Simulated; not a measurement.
The reference is HgSe in the zinc blende structure (space group F-43m, No. 216).

```
CELL_PARAMETERS angstrom
      0.00000     3.12999     3.12999
      3.12999     0.00000     3.12999
      3.12999     3.12999     0.00000
ATOMIC_POSITIONS crystal
  Hg 0.00000 0.00000 0.00000
  Se 0.75000 0.75000 0.75000
```

Cartesian axes are those of the cell as printed.

Method: plane-wave PAW DFT at the PBE level (unnamed code 420 eV), no SOC.

Before the change:

The shortest interatomic distance comes out as 2.711 Å.

It is then changed as follows: tensile biaxial strain of 1.00 % in the plane normal to [001], as in epitaxy on a mismatched substrate; the out-of-plane cell vector and the atoms relax.

Q: Estimate the effect on the shortest interatomic distance.

A: The shortest interatomic distance rises by 0.005 Å to 2.716 Å.

Q: Predict the new valley order.

A: The valley order (the lowest conduction-band minima on the path, energy above the VBM, named in the base's zone) is Γ 0.03 eV; L along [1-1-1] 1.09 eV.

Q: Estimate the effect on the energy relative to the base.

A: The energy increases by 0.7 meV/atom.

Spin-orbit coupling, missing from the scalar runs, can matter with Hg. Whether these cells are dynamically stable was not tested. The final runs are not spin-polarised.
